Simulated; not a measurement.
The reference is TaC in the rock salt structure (space group Fm-3m, No. 225; a = 4.462 Å).

The values are results of r2SCAN, no spin-orbit coupling, not measurements.

Base values:

| Property | Result |
|---|---|
| Pressure | 0.0 GPa |

Perturbation: an isotropic linear strain of +2.92 %; the atoms relax in the strained cell.

Question: Predict the new pressure and energy relative to the base.

Answer: The pressure goes from zero to -24.4 GPa; the energy increases by 82 meV/atom.

Whether these cells are dynamically stable was not tested. The final runs are not spin-polarised. An odd electron count without spin: TaC.
